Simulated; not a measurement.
## W, response to strain

Consider W in the bcc (W type) structure (space group Im-3m, No. 229; a = 3.1353 Å; relaxed with 0.1 eV smearing). Axes: x, y, z lie along the cube axes.

Strains are applied to the cell and any free atomic positions relax.

Level of theory: LDA, no spin-orbit coupling.

Candidates:
(a) uniaxial strain ε_zz = +2.50 %
(b) uniaxial strain ε_zz = +3.00 %
(c) uniaxial strain ε_zz = +1.00 %
(d) uniaxial strain ε_zz = +1.50 %

Notes on the quantities. energy relative to the base: free energy F.

Order them by energy relative to the base, lowest first.

(c) uniaxial strain ε_zz = +1.00 % (+2.6 meV/atom), (d) uniaxial strain ε_zz = +1.50 % (+5.9 meV/atom), (a) uniaxial strain ε_zz = +2.50 % (+16 meV/atom), (b) uniaxial strain ε_zz = +3.00 % (+23 meV/atom)

Stability against distortions was not tested. The final runs are not spin-polarised.
